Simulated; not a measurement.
Data:

End structure of H on the 1x1 (0001) surface of hcp Ru, one in a 1x1 cell, started at the site 'hollow Ru-Ru-Ru over Ru at depth 2.1 Å':

```xyz
5
Lattice="2.7214 0.0000 0.0000 -1.3607 2.3568 0.0000 0.0000 0.0000 25.5000" Properties=species:S:1:pos:R:3 pbc="T T T"
Ru     1.3607     0.7856     9.5965
Ru     0.0000     1.5712    11.6704
Ru     1.3607     0.7856    13.7965
Ru     0.0000     1.5712    15.9360
H      1.3607     0.7856    16.9517
```

Model: 5-atom slab, 6.3 Å thick at the start under the adsorbate (thin: gaps and levels are the slab's own), 12x12x1 mesh, Fermi-Dirac 0.1 eV, dipole correction, 2 atoms held, the rest relaxed; symmetry of the start imposed; no spin, no spin-orbit, no U, no dispersion correction. At the end it is bonded to 3 Ru. In PBE it is, or lies within 0.03 eV of, the lowest of the starts that converged.

A negative adsorption energy means that the adsorbate is more stable on the surface than in its reference.

**Question.** Predict the adsorption energy against ½ H2(g) from PBE run with an electronic-structure code.

**Answer.** -0.55 eV

**Question.** Give the change of the work function at the level PBE.

**Answer.** -0.038 eV

**Question.** What work function of the top face does PBE give?

**Answer.** 4.96 eV

**Question.** Estimate the change of the step from the bottom to the top vacuum level, against the clean slab that PBE returns for this input.

**Answer.** -0.056 eV
